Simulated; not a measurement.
A structure of MoSSe on MoSSe on MoSSe on MoSSe (MoSSe trigonal-prismatic (1H); facing S atop Se, which symmetry holds and which is mostly a maximum against sliding) off equilibrium:

```yaml
crystal:
  lattice:
    - [3.21714, 0.00000, 0.00000]
    - [-1.60857, 2.78612, 0.00000]
    - [0.00000, 0.00000, 40.30000]
  atoms:
    - { symbol: S, position: [0.66667, 0.33333, 0.22333] }
    - { symbol: Mo, position: [0.33333, 0.66667, 0.26129] }
    - { symbol: Se, position: [0.66667, 0.33333, 0.30397] }
    - { symbol: S, position: [0.66667, 0.33333, 0.38089] }
    - { symbol: Mo, position: [0.33333, 0.66667, 0.41886] }
    - { symbol: Se, position: [0.66667, 0.33333, 0.46154] }
    - { symbol: S, position: [0.66667, 0.33333, 0.53846] }
    - { symbol: Mo, position: [0.33333, 0.66667, 0.57643] }
    - { symbol: Se, position: [0.66667, 0.33333, 0.61911] }
    - { symbol: S, position: [0.66667, 0.33333, 0.69603] }
    - { symbol: Mo, position: [0.33333, 0.66667, 0.73400] }
    - { symbol: Se, position: [0.66667, 0.33333, 0.77667] }
```

All values below come from PBE+D3(BJ) (plane waves to 420 eV, PAW). No spin–orbit coupling; the runs are not spin-polarised. Its k-point mesh 12×12×1, Fermi–Dirac width 0.01 eV. A dipole correction is on.

**Question.** What forces act on the atoms (eV/Å, in the order given)?

**Answer.** 
```csv
atom,Fx,Fy,Fz
S1,0.000,0.000,-0.029
Mo2,0.000,0.000,0.130
Se3,0.000,0.000,-0.563
S4,0.000,0.000,0.456
Mo5,0.000,0.000,0.088
Se6,0.000,0.000,-0.548
S7,0.000,0.000,0.449
Mo8,0.000,0.000,0.097
Se9,0.000,0.000,-0.549
S10,0.000,0.000,0.432
Mo11,0.000,0.000,0.170
Se12,0.000,0.000,-0.134
```
